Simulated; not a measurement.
Step 4 of a relaxation of a melt-quenched model of amorphous Si30N40Cu. It is a model cell: composition and starting density were chosen by hand, and all elements were melted together.

```
CuN40Si30
1.0
    9.08420     0.05462     0.07931
    0.05462     9.11290     0.17739
    0.07931     0.17739     9.33267
Si N Cu
30 40 1
Cartesian
  8.59029   0.28224   5.92642
  5.78030   5.36811   1.08225
  1.64298   0.17335   1.82190
  4.35463   8.88068   0.70115
  0.70018   8.98559   8.56249
  0.86562   5.37879   9.34126
  2.44011   2.82631   2.92079
  6.55237   4.91289   5.03884
  3.79558   9.11989   7.06947
  5.95036   0.20647   4.96831
  8.36458   2.25097   0.69095
  0.48365   4.64621   2.37980
  2.64012   6.43629   7.33636
  6.20552   7.34196   2.96180
  3.43501   4.47239   0.35809
  8.88250   2.90065   4.56660
  4.22993   6.84958   4.96744
  1.02776   7.17152   4.22623
  5.42594   5.05580   7.39448
  4.38580   0.86500   2.66803
  8.23272   0.35000   3.19908
  7.54024   6.99401   9.22769
  6.58537   2.77720   2.94889
  2.83032   6.69798   2.01808
  5.54044   2.65775   0.27373
  4.24719   2.85122   5.32268
  8.88101   6.34121   6.63197
  6.69538   0.62875   8.06280
  1.62987   4.58959   5.01049
  1.64063   2.19958   6.88167
  7.06903   2.16951   8.86599
  9.01993   6.45135   8.41636
  3.32375   1.68713   6.34371
  7.41115   5.60438   6.28092
  5.98956   3.69516   1.62690
  8.70632   1.23921   4.55987
  3.08531   3.71035   4.34355
  2.73424   8.24044   1.11242
  7.95639   8.63967   8.87763
  1.29867   5.91446   1.51739
  0.52313   5.47609   3.92904
  6.90082   0.53551   6.35117
  6.98079   8.51915   3.96333
  4.54663   8.51689   5.54953
  2.37364   5.23798   8.55180
  7.64723   1.62836   2.17001
  0.07555   7.76446   5.61882
  8.90457   3.98300   0.86074
  6.26385   5.92558   8.73697
  2.69176   1.09477   2.92844
  4.98435   8.37287   2.31007
  4.11373   5.78041   1.30128
  5.59120   6.13469   4.09542
  2.80988   6.94102   3.83110
  0.70800   0.94891   0.43688
  4.17449   6.12544   6.60785
  2.42795   8.16342   7.70310
  5.29512   1.77047   3.97909
  5.45884   3.89059   5.98968
  0.78846   3.28720   5.82783
  0.53879   8.37998   2.92000
  4.63084   1.40338   1.02104
  1.51478   5.85894   6.16219
  4.71373   3.93876   8.62842
  0.46483   0.93139   7.06400
  0.78202   3.10791   3.10969
  6.98123   6.54123   1.62550
  2.75485   3.36743   1.37336
  7.41694   3.74443   4.07579
  5.04658   9.13644   8.40533
  2.09909   2.54779   9.07913
```

All values below come from PBE, scalar-relativistic without spin-orbit coupling (plane waves to 420 eV, PAW). Sampling: the zone centre alone; Fermi-Dirac width 0.02 eV; collinear spin, started from a total moment of 1 μB (at the end a net moment of 1.0 μB).

Question: List the forces that the calculation returns.

Answer: 
```json
[
 {"atom": "Si1", "Fx": "-0.01", "Fy": "0.04", "Fz": "0.05"},
 {"atom": "Si2", "Fx": "0.05", "Fy": "-0.06", "Fz": "-0.05"},
 {"atom": "Si3", "Fx": "-0.05", "Fy": "0.14", "Fz": "-0.01"},
 {"atom": "Si4", "Fx": "0.02", "Fy": "-0.04", "Fz": "0.08"},
 {"atom": "Si5", "Fx": "0.07", "Fy": "0.14", "Fz": "0.08"},
 {"atom": "Si6", "Fx": "0.10", "Fy": "-0.14", "Fz": "0.05"},
 {"atom": "Si7", "Fx": "-0.02", "Fy": "0.05", "Fz": "-0.15"},
 {"atom": "Si8", "Fx": "-0.08", "Fy": "-0.08", "Fz": "-0.17"},
 {"atom": "Si9", "Fx": "0.11", "Fy": "-0.04", "Fz": "0.01"},
 {"atom": "Si10", "Fx": "-0.03", "Fy": "0.10", "Fz": "-0.03"},
 {"atom": "Si11", "Fx": "0.04", "Fy": "-0.07", "Fz": "-0.05"},
 {"atom": "Si12", "Fx": "-0.15", "Fy": "0.02", "Fz": "-0.02"},
 {"atom": "Si13", "Fx": "0.14", "Fy": "-0.10", "Fz": "-0.01"},
 {"atom": "Si14", "Fx": "0.02", "Fy": "-0.01", "Fz": "-0.06"},
 {"atom": "Si15", "Fx": "-0.13", "Fy": "-0.17", "Fz": "-0.08"},
 {"atom": "Si16", "Fx": "0.09", "Fy": "-0.11", "Fz": "-0.17"},
 {"atom": "Si17", "Fx": "0.00", "Fy": "-0.01", "Fz": "0.09"},
 {"atom": "Si18", "Fx": "0.00", "Fy": "0.03", "Fz": "-0.05"},
 {"atom": "Si19", "Fx": "0.47", "Fy": "-0.02", "Fz": "-0.03"},
 {"atom": "Si20", "Fx": "0.01", "Fy": "0.01", "Fz": "-0.03"},
 {"atom": "Si21", "Fx": "0.04", "Fy": "-0.03", "Fz": "-0.11"},
 {"atom": "Si22", "Fx": "-0.04", "Fy": "0.09", "Fz": "-0.07"},
 {"atom": "Si23", "Fx": "-0.09", "Fy": "-0.05", "Fz": "-0.07"},
 {"atom": "Si24", "Fx": "-0.01", "Fy": "0.04", "Fz": "-0.01"},
 {"atom": "Si25", "Fx": "-0.13", "Fy": "0.13", "Fz": "0.01"},
 {"atom": "Si26", "Fx": "0.05", "Fy": "-0.01", "Fz": "-0.11"},
 {"atom": "Si27", "Fx": "0.05", "Fy": "-0.06", "Fz": "-0.22"},
 {"atom": "Si28", "Fx": "-0.02", "Fy": "0.01", "Fz": "0.10"},
 {"atom": "Si29", "Fx": "0.10", "Fy": "-0.12", "Fz": "-0.04"},
 {"atom": "Si30", "Fx": "-0.03", "Fy": "-0.01", "Fz": "-0.01"},
 {"atom": "N31", "Fx": "0.05", "Fy": "0.01", "Fz": "-0.03"},
 {"atom": "N32", "Fx": "-0.04", "Fy": "0.02", "Fz": "0.02"},
 {"atom": "N33", "Fx": "-0.12", "Fy": "0.07", "Fz": "-0.05"},
 {"atom": "N34", "Fx": "-0.15", "Fy": "0.01", "Fz": "0.33"},
 {"atom": "N35", "Fx": "0.03", "Fy": "0.02", "Fz": "0.04"},
 {"atom": "N36", "Fx": "-0.01", "Fy": "0.07", "Fz": "0.09"},
 {"atom": "N37", "Fx": "-0.05", "Fy": "0.00", "Fz": "0.02"},
 {"atom": "N38", "Fx": "0.02", "Fy": "-0.09", "Fz": "0.00"},
 {"atom": "N39", "Fx": "0.03", "Fy": "-0.10", "Fz": "-0.02"},
 {"atom": "N40", "Fx": "0.00", "Fy": "-0.15", "Fz": "0.13"},
 {"atom": "N41", "Fx": "-0.02", "Fy": "0.17", "Fz": "0.01"},
 {"atom": "N42", "Fx": "0.02", "Fy": "-0.05", "Fz": "-0.07"},
 {"atom": "N43", "Fx": "-0.02", "Fy": "0.00", "Fz": "0.06"},
 {"atom": "N44", "Fx": "-0.01", "Fy": "0.00", "Fz": "-0.01"},
 {"atom": "N45", "Fx": "-0.05", "Fy": "0.00", "Fz": "-0.07"},
 {"atom": "N46", "Fx": "-0.02", "Fy": "0.07", "Fz": "0.03"},
 {"atom": "N47", "Fx": "-0.04", "Fy": "-0.04", "Fz": "0.02"},
 {"atom": "N48", "Fx": "0.14", "Fy": "-0.03", "Fz": "0.00"},
 {"atom": "N49", "Fx": "-0.16", "Fy": "0.06", "Fz": "0.09"},
 {"atom": "N50", "Fx": "-0.06", "Fy": "-0.04", "Fz": "0.02"},
 {"atom": "N51", "Fx": "-0.05", "Fy": "0.07", "Fz": "0.05"},
 {"atom": "N52", "Fx": "0.00", "Fy": "0.04", "Fz": "0.02"},
 {"atom": "N53", "Fx": "0.02", "Fy": "0.01", "Fz": "0.00"},
 {"atom": "N54", "Fx": "-0.02", "Fy": "-0.01", "Fz": "-0.01"},
 {"atom": "N55", "Fx": "0.17", "Fy": "0.00", "Fz": "0.05"},
 {"atom": "N56", "Fx": "-0.14", "Fy": "0.06", "Fz": "-0.02"},
 {"atom": "N57", "Fx": "-0.14", "Fy": "0.04", "Fz": "0.02"},
 {"atom": "N58", "Fx": "0.07", "Fy": "-0.04", "Fz": "0.01"},
 {"atom": "N59", "Fx": "-0.07", "Fy": "0.04", "Fz": "0.00"},
 {"atom": "N60", "Fx": "-0.05", "Fy": "0.02", "Fz": "0.00"},
 {"atom": "N61", "Fx": "0.06", "Fy": "-0.05", "Fz": "0.01"},
 {"atom": "N62", "Fx": "0.05", "Fy": "-0.07", "Fz": "-0.01"},
 {"atom": "N63", "Fx": "-0.07", "Fy": "0.13", "Fz": "-0.02"},
 {"atom": "N64", "Fx": "-0.03", "Fy": "-0.09", "Fz": "0.05"},
 {"atom": "N65", "Fx": "0.10", "Fy": "0.10", "Fz": "-0.04"},
 {"atom": "N66", "Fx": "0.06", "Fy": "0.15", "Fz": "-0.03"},
 {"atom": "N67", "Fx": "0.06", "Fy": "-0.01", "Fz": "0.14"},
 {"atom": "N68", "Fx": "-0.15", "Fy": "-0.28", "Fz": "-0.14"},
 {"atom": "N69", "Fx": "0.02", "Fy": "0.06", "Fz": "0.06"},
 {"atom": "N70", "Fx": "-0.04", "Fy": "-0.01", "Fz": "-0.08"},
 {"atom": "Cu71", "Fx": "0.08", "Fy": "0.17", "Fz": "0.41"}
]
```
(forces in eV/Å)
